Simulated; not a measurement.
Response to strain in PbF2

Take PbF₂ in the fluorite structure (space group Fm-3m, No. 225; a = 6.0007 Å) as the base. Axes: x, y, z lie along the cube axes.

Strains are applied to the cell and any free atomic positions relax; under biaxial strain the out-of-plane vector relaxes too.

All numbers come from Kohn–Sham DFT with the PBE functional, run with PAW and 420 eV plane waves, spin-orbit coupling left out.

Notes on the quantities. energy relative to the base: free energy F.

```csv
"biaxial strain, plane normal [001], relaxed out of plane (%)",energy relative to the base (meV/atom)
0,0.0
0.5,?
1,1.2
1.5,2.6
2,4.7
2.5,7.3
3,10.4
```

Question: Fit ΔE = Aε² + Bε³ (ε in %) to the rows shown and predict the withheld row.

Answer: Least squares on the printed values gives A = 1.20 and B = -0.014 meV/atom (largest residual 0.1 meV/atom); this predicts 0.3 meV/atom, and the run gives 0.3 meV/atom, in agreement.

Whether these cells are dynamically stable was not tested.
